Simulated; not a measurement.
# bcc Mo (1 1 0) on silicon (0 0 1), 2 Cs added to 5 surface sites at each interface (film strained to the substrate, faces as cut)

A periodic stack without vacuum, bcc Mo (1 1 0) on silicon (0 0 1), 2 Cs added to 5 surface sites at each interface (film strained to the substrate, faces as cut): substrate slab Si60, film Mo50Cs4, surface cells [[0, -1], [5, 1]] and [[3, 1], [8, 6]], film strained by +1.2 and +4.6 %, faces Si/Si and Mo/Mo as cut (like faces can put a slab off its formula).

The start was prepared with a machine-learned potential, and the result is one local minimum, with the in-plane cell held and forces under 0.04 eV/Å; the film can end far from its bulk form.

Computed with PBE (plane waves to 420 eV, PAW). Scalar-relativistic, without spin–orbit coupling; the runs are not spin-polarised; PBE gaps are too small against experiment. Its k-point mesh 6×2×1, Fermi–Dirac width 0.05 eV.

* **interface area**: 74.8 Å²
* **period**: 36.21 Å
* **gaps between the outermost planes at the two interfaces**: 2.42 and 2.33 Å
* **Cs–Si contacts across the interfaces within 1.22 times the sum of covalent radii**: 19, mean 3.96 Å
* **hole barrier (PBE)**: 0.08 eV
* **electron barrier (PBE)**: 0.53 eV

```
Cs2Mo25Si30
1.0
    5.46960     0.00017    -0.06619
    8.20494    13.67503    -0.01937
   -0.65937     0.89234    36.22379
Si Mo Cs
60 50 4
Direct
  0.97600   0.99723   0.08157
  0.19299   0.20823   0.08087
  0.35921   0.40121   0.07947
  0.57036   0.59810   0.08190
  0.78047   0.80800   0.08104
  0.28298   0.05271   0.06430
  0.31510   0.29344   0.03893
  0.33187   0.53556   0.04485
  0.86994   0.65435   0.06201
  0.73448   0.93958   0.04184
  0.50569   0.99424   0.15548
  0.70382   0.19959   0.15753
  0.89622   0.39345   0.15829
  0.10115   0.59597   0.15528
  0.30440   0.79427   0.16042
  0.60347   0.10069   0.12025
  0.78548   0.30087   0.11745
  0.98591   0.49365   0.12020
  0.19406   0.70416   0.11969
  0.38852   0.89177   0.11997
  0.02850   0.99082   0.23203
  0.23200   0.18806   0.23326
  0.42097   0.39028   0.23293
  0.63181   0.58748   0.23303
  0.82627   0.78874   0.23328
  0.12010   0.09298   0.19407
  0.31368   0.29234   0.19546
  0.50658   0.49355   0.19502
  0.72397   0.68970   0.19553
  0.90855   0.89355   0.19574
  0.56227   0.98162   0.30862
  0.75333   0.18318   0.30803
  0.94846   0.38192   0.30952
  0.15912   0.58142   0.30789
  0.34377   0.78531   0.30794
  0.64681   0.08496   0.27062
  0.83593   0.28714   0.27024
  0.03964   0.48426   0.27158
  0.24147   0.68616   0.27028
  0.43650   0.88758   0.27061
  0.08672   0.98078   0.38332
  0.28469   0.17359   0.38628
  0.46503   0.37394   0.38359
  0.67783   0.58377   0.38350
  0.87340   0.77131   0.38383
  0.17092   0.08184   0.34504
  0.36428   0.27543   0.34615
  0.56257   0.48062   0.34807
  0.76287   0.68109   0.34314
  0.96842   0.87897   0.34837
  0.73809   0.93825   0.46022
  0.63067   0.20914   0.45635
  0.78588   0.42172   0.43978
  0.33174   0.53689   0.46123
  0.20088   0.82089   0.44226
  0.71265   0.07017   0.42351
  0.88140   0.26596   0.42340
  0.08974   0.47801   0.42158
  0.28689   0.66821   0.42233
  0.49955   0.87690   0.42194
  0.66644   0.38783   0.63397
  0.06569   0.48807   0.63449
  0.86542   0.68835   0.63392
  0.46563   0.58793   0.63393
  0.66618   0.88882   0.63417
  0.26555   0.78862   0.63400
  0.06458   0.98863   0.63446
  0.86581   0.18821   0.63374
  0.46506   0.08840   0.63375
  0.26582   0.28789   0.63419
  0.08411   0.23341   0.69101
  0.48539   0.33322   0.69104
  0.28486   0.53388   0.69095
  0.88402   0.43364   0.69106
  0.08392   0.73356   0.69086
  0.68372   0.63399   0.69086
  0.48373   0.83350   0.69096
  0.28382   0.03405   0.69107
  0.88324   0.93371   0.69110
  0.68375   0.13371   0.69107
  0.50422   0.07855   0.75188
  0.90430   0.17853   0.75185
  0.70397   0.37860   0.75176
  0.30405   0.27857   0.75179
  0.50365   0.57883   0.75176
  0.10376   0.47871   0.75172
  0.90381   0.67875   0.75181
  0.70391   0.87860   0.75184
  0.30363   0.77876   0.75181
  0.10407   0.97855   0.75189
  0.92350   0.92355   0.81284
  0.32366   0.02335   0.81273
  0.12404   0.22389   0.81256
  0.72259   0.12366   0.81262
  0.92449   0.42325   0.81251
  0.52370   0.32378   0.81253
  0.32419   0.52342   0.81247
  0.12371   0.72395   0.81268
  0.72459   0.62372   0.81253
  0.52400   0.82366   0.81282
  0.34251   0.76855   0.86958
  0.74222   0.86905   0.86968
  0.54213   0.06962   0.86966
  0.14217   0.96936   0.86960
  0.34128   0.26923   0.86988
  0.94180   0.16955   0.86915
  0.74283   0.36898   0.86981
  0.54138   0.56853   0.86910
  0.14415   0.46874   0.86939
  0.94226   0.66852   0.86955
  0.15860   0.40312   0.53003
  0.17337   0.99139   0.52806
  0.96371   0.16874   0.97462
  0.81889   0.52740   0.97295
```
